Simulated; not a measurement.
The parent structure is ZnSnP2 in the chalcopyrite structure (space group I-42d, No. 122; a = 5.702 Å, c = 11.436 Å). Axes: x, y, z lie along a, b, c of the conventional cell.

Method: PBE, no spin-orbit coupling.

Modification: the cell is compressed by 1.34 % along x with no lateral relaxation; the atoms relax in the strained cell.

Question: Predict the stress tensor and what it implies for the stiffness.

Answer: Stress of the strained cell less that of the base (GPa, compression positive):
```
   1.35    0.00    0.00
   0.00    0.67    0.00
   0.00    0.00    0.67
```

Then −Δσ_ii/ε with ε = -0.0134 gives secant stiffness values (nonlinear terms included at this strain): C11 ≈ 101 GPa, C12 ≈ 50 GPa and C13 ≈ 50 GPa.

No phonon test of stability was made.
